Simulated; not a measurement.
Consider MnPt3 in the Cu3Au type structure (space group Pm-3m, No. 221; a = 3.8735 Å; ferromagnetic; relaxed with 0.1 eV smearing). Axes: x, y, z lie along the cube axes.

All numbers come from plane-wave PAW DFT at the PBEsol level (unnamed code 420 eV), no spin-orbit coupling.

It is then changed as follows: the cell is stretched by 1.03 % along z with no lateral relaxation; the atoms relax in the strained cell.

Stress of the strained cell less that of the base (GPa, compression positive):
```
  -1.96    0.00    0.00
   0.00   -1.96    0.00
   0.00    0.00   -3.47
```

Task: Which relaxed-ion elastic constants does this give?

Result: −Δσ_ii/ε with ε = 0.0103: C33 ≈ 337 GPa, C13 ≈ 191 GPa and C23 ≈ 191 GPa.

The magnetic state is the one reached from the starting moments; the real material's order can differ, and small cells can't hold many antiferromagnetic ones. Whether these cells are dynamically stable was not tested.
